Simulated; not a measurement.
Take WSi2 (space group I4/mmm, No. 139; relaxed with 0.1 eV smearing) as the base.

```xyz
3
Lattice="-1.6145 1.6145 3.9349 1.6145 -1.6145 3.9349 1.6145 1.6145 -3.9349" Properties=species:S:1:pos:R:3 pbc="T T T"
Si     0.0000     0.0000     5.2372
Si     0.0000     0.0000     2.6326
W      0.0000     0.0000     0.0000
```

Cartesian axes are those of the cell as printed.

Method: PBE, PAW, cutoff 420 eV, without spin-orbit coupling.

Modification: every lattice vector is stretched by 2.00 %, atoms relaxed at fixed cell.

Question: Predict the stress tensor and what it implies for the stiffness.

Answer: Stress of the strained cell less that of the base (GPa, compression positive):
```
  -10.9     0.0     0.0
    0.0   -10.9     0.0
    0.0     0.0   -12.1
```

Then B = −ΔP/(ΔV/V₀) with ΔV/V₀ = 0.0612 gives secant stiffness values (nonlinear terms included at this strain): B (at held cell shape, above the free-shape value) ≈ 185 GPa.

As a check, the harmonic strain energy −½ V₀ Δσ:ε is 29 meV/atom; the computed energy rise is 31 meV/atom.

No phonon test of stability was made. The final runs are not spin-polarised.
